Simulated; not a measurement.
System: Al4C3 (R-3m, No. 166). Method: r²SCAN+rVV10 (plane waves, PAW).

Numerical settings: plane-wave cutoff 500 eV, 14×14×14 k mesh, Fermi–Dirac smearing 0.05 eV, scalar-relativistic PAW data made under PBE.

Cell (relaxed at this level):

Al4C3 has the trigonal space group R-3m, hexagonal axes (No. 166), Pearson symbol hR7. Lattice parameters: a = b = 3.3338 Å, c = 24.9237 Å, α = β = 90.00°, γ = 120.00°. Al1 on 6c sees 3 C at 1.954 Å and 1 C at 2.159 Å and 3 Al at 2.650 Å. Al2 on 6c has 1 C at 1.913 Å and 3 C at 2.166 Å (tetrahedral). C1 on 6c is surrounded by 4 Al at 1.913–1.954 Å and 1 Al at 2.159 Å (trigonal bipyramidal). C2 on 3a is coordinated by 6 Al at 2.166 Å (octahedral). (Neighbours: up to the widest gap in distance over summed covalent radii, below 1.35, at either atom; cation-cation and far metal-metal contacts left out.)
(The calculation used a cell of 7 atoms; values per cell refer to that cell.)

### Question
Estimate the band gap that the calculation returns.

### Answer

- band gap = 1.68 eV (on the SCF k mesh)

The result took very roughly 4 core-minutes.
